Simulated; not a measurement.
# MoS2, response to strain

The parent structure is MoS$_{2}$ in the 3R-MoS2 type structure (space group R3m, No. 160; layered, stacked along the Cartesian z axis).

```yaml
crystal:
  lattice:
    - [1.57661, 0.91026, 5.99789]
    - [-1.57661, 0.91026, 5.99789]
    - [0.00000, -1.82051, 5.99789]
  atoms:
    - { symbol: Mo, position: [0.00002, 0.00002, 0.00002] }
    - { symbol: S, position: [0.75353, 0.75353, 0.75353] }
    - { symbol: S, position: [0.57975, 0.57975, 0.57975] }
```

Cartesian axes are those of the cell as printed.

Strains are applied to the cell and any free atomic positions relax; under biaxial strain the out-of-plane vector relaxes too; under stress the whole cell relaxes.

Levels (PAW, earlier PAW set): PBE-D3(BJ) (420 eV, scalar-relativistic without spin-orbit coupling); PBEsol-D3(BJ) (420 eV, without spin-orbit coupling).

The base cell above is that of PBE-D3(BJ); each level relaxes its own structures.

Notes on the quantities. energy relative to the base: free energy F.

| case | energy relative to the base, PBE-D3(BJ) | energy relative to the base, PBEsol-D3(BJ) |
|---|---|---|
| biaxial strain −4.68 %, plane normal [001], relaxed out of plane | +73 meV/atom | +75 meV/atom |
| biaxial strain −3.39 %, plane normal [001], relaxed out of plane | +37 meV/atom | +38 meV/atom |
| biaxial strain −3.27 %, plane normal [001], relaxed out of plane | +35 meV/atom | +35 meV/atom |
| isotropic strain −4.11 % | +73 meV/atom | +82 meV/atom |
| isotropic strain +4.45 % | +65 meV/atom | +71 meV/atom |
| uniaxial strain ε_xx = +1.05 % | +1.3 meV/atom | +1.4 meV/atom |
| uniaxial strain ε_yy = +5.69 % | +36 meV/atom | +38 meV/atom |
| uniaxial strain ε_zz = −0.23 % | 0.0 meV/atom | 0.0 meV/atom |
| uniaxial strain ε_zz = −0.20 % | 0.0 meV/atom | 0.0 meV/atom |
| uniaxial strain ε_zz = +5.87 % | +7.4 meV/atom | +11 meV/atom |
| strain tensor (xx, yy, zz, yz, xz, xy) = (+0.14, −0.29, +0.18, +0.16, −0.78, +1.50) % | +4.5 meV/atom | +4.7 meV/atom |
| uniaxial stress, 3 GPa tension along x | +2.4 meV/atom | +2.1 meV/atom |

The two levels differ by at most about 9.4 meV/atom. Near ties aside, they put the cases in the same order.

Stability under load was not tested beyond the relaxation.
